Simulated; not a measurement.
## Sn: biaxial strain +0.42 %, plane normal [111], relaxed out of plane

The reference is Sn in the diamond structure (space group Fd-3m, No. 227; a = 6.656 Å; relaxed with 0.1 eV smearing). Axes: x, y, z lie along the cube axes.

The change: biaxial strain +0.42 %, plane normal [111], relaxed out of plane (Cartesian); in-plane vectors clamped, the third vector and the atoms free.

Calculations: PBE, spin-orbit coupling left out. Settings: 15×15×15 k-points, 0.1 eV Fermi–Dirac smearing.

```tsv
quantity	base	changed	shift
space group	Fd-3m (No. 227)	R-3m (No. 166)	–
shortest interatomic distance	5.447 bohr	5.449 bohr	+0.0026 bohr
energy relative to the base (free energy F)	0 meV/atom	+0.3 meV/atom	+0.3 meV/atom
pressure (mean of the normal stresses, compression positive)	0.0 GPa	-0.2 GPa	-0.2 GPa
band gap	zero	zero	–
out-of-plane strain	–	-0.23 %	–
```

Final structure (turned so that z lies along the plane normal):

```
CELL_PARAMETERS angstrom
      4.72639     0.00000     0.00000
      2.36320     4.09317     0.00000
      2.36320    -1.36439     3.83393
ATOMIC_POSITIONS crystal
  Sn 0.00071 0.99965 0.99894
  Sn 0.49929 0.25035 0.75106
```

Whether these cells are dynamically stable was not tested.
